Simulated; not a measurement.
**Response to strain in ZnO**

The parent structure is ZnO in the wurtzite structure (space group P6_3mc, No. 186; a = 3.280 Å, c = 5.294 Å). Axes: x lies along a and z along c of the hexagonal cell.

Strains are applied to the cell and any free atomic positions relax; under biaxial strain the out-of-plane vector relaxes too; under stress the whole cell relaxes.

Level of theory: PBE (plane waves to 420 eV, PAW, no spin-orbit coupling), earlier PAW set.

Notes on the quantities. pressure: mean of the normal stresses, compression positive.

```tsv
variant	pressure	shortest interatomic distance	width of the top valence band
base	0.01 GPa	1.999 Å	1.71 eV
biaxial strain +0.51 %, plane normal [001], relaxed out of plane	-0.71 GPa	2.003 Å	1.67 eV
biaxial strain +2.06 %, plane normal [001], relaxed out of plane	-2.75 GPa	2.017 Å	1.66 eV
biaxial strain +2.49 %, plane normal [001], relaxed out of plane	-3.28 GPa	2.020 Å	1.65 eV
isotropic strain −5.03 %	28.20 GPa	1.899 Å	2.07 eV
isotropic strain −4.77 %	26.23 GPa	1.904 Å	2.05 eV
isotropic strain −0.75 %	3.07 GPa	1.984 Å	1.76 eV
isotropic strain +0.15 %	-0.57 GPa	2.002 Å	1.70 eV
uniaxial strain ε_xx = +4.45 %	-5.25 GPa	2.026 Å	–
uniaxial stress, 5 GPa tension along x	–	2.007 Å	–
```

The levels and masses belong to the bands next to the band gap. Stability under load was not tested beyond the relaxation.

The program is a code for electronic structure.
